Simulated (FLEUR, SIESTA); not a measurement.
A SIESTA input for a self-consistent single point of FeAs2 (P1, 6 atoms in the cell) (DFT, GGA PBEsol, numerical atomic orbitals DZP, PseudoDojo PBEsol standard norm-conserving potentials (rewritten from UPF to PSML)):

```
# files in the folder: Fe.psml As.psml (PseudoDojo PBEsol standard)
SystemName  FeAs2
SystemLabel siesta

NumberOfAtoms                6
NumberOfSpecies              2
%block ChemicalSpeciesLabel
  1 26 Fe
  2 33 As
%endblock ChemicalSpeciesLabel
LatticeConstant              1.0 Ang
%block LatticeVectors
     5.246100000    0.000000000    0.000000000
     0.000000000    5.960220000    0.000000000
     0.000000000    0.000000000    2.873880000
%endblock LatticeVectors
AtomicCoordinatesFormat      Ang
%block AtomicCoordinatesAndAtomicSpecies
     0.025123573   -0.028579255    0.008204927  1
     2.539138631    2.978560343    1.429016713  1
     0.977122848    2.162492981   -0.047258083  2
     4.337685324    3.813801733    0.011797277  2
     3.538043285    0.871974226    1.417759725  2
     1.698136340    5.102294013    1.491302314  2
%endblock AtomicCoordinatesAndAtomicSpecies

XC.functional                GGA
XC.authors                   PBEsol
PAO.BasisSize                DZP
PAO.EnergyShift              0.005 Ry
MeshCutoff                   350 Ry
%block kgrid.MonkhorstPack
    3   0   0  0.0
    0   3   0  0.0
    0   0   5  0.0
%endblock kgrid.MonkhorstPack
OccupationFunction           FD
ElectronicTemperature        0.01 eV

MaxSCFIterations             150
SCF.Mixer.Method             Broyden
SCF.Mixer.Weight             0.2
SCF.Mixer.History            6
SCF.DM.Tolerance             1.0E-04
Diag.ParallelOverK           true
WriteForces                  true
Charge.Mulliken              end
```

Problem. Give the FLEUR input for the same structure, mesh, smearing and functional.

Solution. This is the input that was run; spellings and numerical settings could be chosen otherwise.

Input of the input generator:

```
FeAs2 FLAPW
&input film=f /
5.2461000000 0.0000000000 0.0000000000
0.0000000000 5.9602200000 0.0000000000
0.0000000000 0.0000000000 2.8738800000
1.8897261246
1.0 1.0 1.0

6
26 0.0047890000 -0.0047950000 0.0028550000
26 0.4840050000 0.4997400000 0.4972430000
33 0.1862570000 0.3628210000 -0.0164440000
33 0.8268400000 0.6398760000 0.0041050000
33 0.6744140000 0.1462990000 0.4933260000
33 0.3236950000 0.8560580000 0.5189160000

&comp jspins=1 /
&exco xctyp='PBEs' /
&kpt div1=3 div2=3 div3=5 /
&end /
```

```xml
<?xml version="1.0" encoding="UTF-8" standalone="no"?>
<fleurInput fleurInputVersion="0.39">
   <comment>
      FeAs2 FLAPW                                                                                         
   </comment>
   <calculationSetup>
      <cutoffs Kmax="4.1" Gmax="16.4" GmaxXC="16.4" numbands="0"/>
      <scfLoop itmax="100" minDistance="0.00001" maxIterBroyd="15" imix="Anderson" alpha="0.05" precondParam="0.0" spinf="2.0"/>
      <coreElectrons ctail="T" frcor="F" kcrel="0" coretail_lmax="0"/>
      <xcFunctional name="PBEs" relativisticCorrections="F"/>
      <magnetism jspins="1"/>
      <soc l_soc="F" theta="0.0" phi="0.0" spav="F"/>
      <expertModes spex="0" secvar="F"/>
      <geometryOptimization l_f="T" forcealpha="1.0" forcemix="BFGS" epsdisp="0.00001" epsforce="0.00001"/>
      <ldaU l_linMix="F" mixParam="0.05" spinf="1.0"/>
   </calculationSetup>
   <cell>
      <bzIntegration valenceElectrons="92.0" mode="hist" fermiSmearingEnergy="0.00036749">
         <kPointListSelection listName="default-1"/>
         <!-- k-points included here -->
         <xi:include xmlns:xi="http://www.w3.org/2001/XInclude" href="kpts.xml"> </xi:include>
      </bzIntegration>
      <!-- symmetry operations included here -->
      <xi:include xmlns:xi="http://www.w3.org/2001/XInclude" href="sym.xml"> </xi:include>
      <bulkLattice scale="1.0">
         <bravaisMatrix>
            <row-1>    9.9136922222640607     0.0000000000000000     0.0000000000000000</row-1>
            <row-2>    0.0000000000000000    11.2631834423634114     0.0000000000000000</row-2>
            <row-3>    0.0000000000000000     0.0000000000000000     5.4308461149654477</row-3>
         </bravaisMatrix>
      </bulkLattice>
   </cell>
   <atomSpecies>
      <species name="Iron (Fe)" element="Fe" atomicNumber="26">
         <mtSphere radius="1.98" gridPoints="685" logIncrement="0.018"/>
         <atomicCutoffs lmax="8" lnonsphr="6"/>
         <electronConfig flipSpins="F">
            <coreConfig>(1s1/2) (2s1/2) (2p1/2) (2p3/2)</coreConfig>
            <valenceConfig>(3s1/2) (3p1/2) (3p3/2) (4s1/2) (3d3/2) (3d5/2)</valenceConfig>
            <stateOccupation state="(3d3/2)" spinUp="1.2" spinDown="1.2"/>
            <stateOccupation state="(3d5/2)" spinUp="1.8" spinDown="1.8"/>
         </electronConfig>
         <energyParameters s="4" p="4" d="3" f="4"/>
         <lo type="SCLO" l="0" n="3" eDeriv="0"/>
         <lo type="SCLO" l="1" n="3" eDeriv="0"/>
      </species>
      <species name="Arsenic (As)" element="As" atomicNumber="33">
         <mtSphere radius="1.98" gridPoints="685" logIncrement="0.018"/>
         <atomicCutoffs lmax="8" lnonsphr="6"/>
         <electronConfig flipSpins="F">
            <coreConfig>(1s1/2) (2s1/2) (2p1/2) (2p3/2) (3s1/2) (3p1/2) (3p3/2)</coreConfig>
            <valenceConfig>(4s1/2) (3d3/2) (3d5/2) (4p1/2) (4p3/2)</valenceConfig>
            <stateOccupation state="(4p1/2)" spinUp="0.5" spinDown="0.5"/>
            <stateOccupation state="(4p3/2)" spinUp="1.0" spinDown="1.0"/>
         </electronConfig>
         <energyParameters s="4" p="4" d="3" f="4"/>
         <lo type="HELO" l="2" n="4" eDeriv="0"/>
      </species>
   </atomSpecies>
   <atomGroups>
      <atomGroup species="Iron (Fe)">
         <relPos label="                   1">.0047890000 -.0047950000 .0028550000</relPos>
         <force calculate="T" relaxXYZ="TTT"/>
      </atomGroup>
      <atomGroup species="Iron (Fe)">
         <relPos label="                   2">.4840050000 .4997400000 .4972430000</relPos>
         <force calculate="T" relaxXYZ="TTT"/>
      </atomGroup>
      <atomGroup species="Arsenic (As)">
         <relPos label="                   3">.1862570000 .3628210000 -.0164440000</relPos>
         <force calculate="T" relaxXYZ="TTT"/>
      </atomGroup>
      <atomGroup species="Arsenic (As)">
         <relPos label="                   4">-.1731600000 -.3601240000 .0041050000</relPos>
         <force calculate="T" relaxXYZ="TTT"/>
      </atomGroup>
      <atomGroup species="Arsenic (As)">
         <relPos label="                   5">-.3255860000 .1462990000 .4933260000</relPos>
         <force calculate="T" relaxXYZ="TTT"/>
      </atomGroup>
      <atomGroup species="Arsenic (As)">
         <relPos label="                   6">.3236950000 -.1439420000 -.4810840000</relPos>
         <force calculate="T" relaxXYZ="TTT"/>
      </atomGroup>
   </atomGroups>
   <output dos="F" band="F" slice="F">
      <checks vchk="F" cdinf="F"/>
      <bandDOS minEnergy="-.5*Htr" maxEnergy="0.5*Htr" sigma="0.015" storeEVData="T"/>
      <vacuumDOS vacdos="F" integ="F" star="F" nstars="0" locx1="0.0" locy1="0.0" locx2="0.0" locy2="0.0" nstm="0" tworkf="0.0"/>
      <unfoldingBand unfoldBand="F" supercellX="1" supercellY="1" supercellZ="1"/>
      <plotting iplot="0" polar="F">
         <plot TwoD="T" vec1="  1.0  0.0  0.0" vec2="  0.0  1.0  0.0" vec3="  0.0  0.0  1.0" zero="  0.0  0.0  0.0" file="plot"/>
      </plotting>
      <chargeDensitySlicing numkpt="0" minEigenval="0.0" maxEigenval="0.0" nnne="0" pallst="F"/>
      <specialOutput eonly="F"/>
      <magneticCircularDichroism mcd="F" energyLo="-10.0" energyUp="0.0"/>
   </output>
  <!-- We include the file relax.xml here to enable relaxations (see documentation) -->
  <xi:include xmlns:xi="http://www.w3.org/2001/XInclude" href="relax.xml"> <xi:fallback/> </xi:include>
</fleurInput>
```

Basis, cutoffs, solver keys and any potentials are the target program's own. This input uses DFT, PBEsol, all-electron FLAPW (FLEUR), scalar-relativistic valence.

The starting cell comes from a database of computed structures (which also holds hypothetical and non-ambient phases and stackings), without a prior relaxation at this level. Its atoms were displaced at random from the sites of space group no. 58.
